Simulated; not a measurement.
CsCdCl3 in an idealised cubic perovskite cell was calculated with HSE06 (plane waves, PAW). At ambient conditions the real compound is a hexagonal perovskite.

Numerical settings: plane-wave cutoff 460 eV, 6×6×6 k mesh, Fermi–Dirac smearing 0.01 eV, scalar-relativistic PAW data made under PBE.

Energies at three volumes about the minimum:

```json
[
 {"V (Å³/atom)": "28.768", "E − E_lowest (meV/atom)": "1.99"},
 {"V (Å³/atom)": "29.590", "E − E_lowest (meV/atom)": "0.00"},
 {"V (Å³/atom)": "30.243", "E − E_lowest (meV/atom)": "1.73"}
]
```

### Question
Fit a parabola by hand: where is the minimum, what lattice constant follows, and what is the bulk modulus?

### Answer
Slopes: (0.00 − 1.99)/(29.590 − 28.768) = -2.421 and (1.73 − 0.00)/(30.243 − 29.590) = 2.649 meV/Å³. Curvature E″ = 2 × (2.649 − (-2.421))/(30.243 − 28.768) = 6.875 meV/Å⁶. From the middle of the first interval, the slope vanishes at V0 = 29.1790 − (-2.421)/6.875 = 29.531 Å³/atom. B = V0 E″ = 29.531 × 6.875 meV/Å³ × 0.1602 GPa per meV/Å³ = 32.5 GPa. With 5 atoms in the cube, a = (5 × 29.531)^(1/3) = 5.285 Å. The full Birch–Murnaghan fit to all volumes gives V0 = 29.514 Å³/atom and B0 = 32.5 GPa.
